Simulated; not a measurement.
# ZnSnSb2 (P-4m2, No. 115, 4 atoms in the cell; start mp-1215452)

All values below come from PBEsol (plane waves, PAW).

Numerical settings: plane-wave cutoff 520 eV, 12×12×10 k mesh (along the axes of the cell as run), Fermi–Dirac smearing 0.05 eV, scalar-relativistic PAW data made under PBE.

Cell (relaxed at this level):

```cif
data_Sb2SnZn
_chemical_formula_sum 'Zn1 Sn1 Sb2'
_space_group_name_H-M_alt 'P 1'
_space_group_IT_number 1
_cell_length_a 4.46138
_cell_length_b 4.46138
_cell_length_c 6.22958
_cell_angle_alpha 90.000
_cell_angle_beta 90.000
_cell_angle_gamma 90.000
loop_
_space_group_symop_operation_xyz
  'x, y, z'
loop_
_atom_site_label
_atom_site_type_symbol
_atom_site_fract_x
_atom_site_fract_y
_atom_site_fract_z
_atom_site_occupancy
Zn1 Zn 0.00000 0.00000 0.00000 1
Sn1 Sn 0.50000 0.50000 0.50000 1
Sb1 Sb 0.00000 0.50000 0.22047 1
Sb2 Sb 0.50000 0.00000 0.77953 1
```

```
Property                 Value
---------------  -------------
band gap         zero (no gap)
bulk modulus B0       47.7 GPa
```

Note: the relaxation could not lower the start's symmetry, so the cell can be a saddle point above a distorted one; the bulk modulus is −V dP/dV from two relaxed cells at ±2 % in volume.

PBEsol tends to underestimate gaps and can close small ones, so the zero gap does not show that the material is a metal. The bands overlap here rather than just touch. Spin–orbit coupling is not included; it can shift the bands.

The computed numbers hold no vibrational or temperature effects.

The relaxation of the cell above took about 8 core-minutes (a rough figure), without the two further cells for the bulk modulus.

The start is a Materials Project structure with Zn and Sn in alternating layers, not the chalcopyrite ordering known for ZnSnSb2.
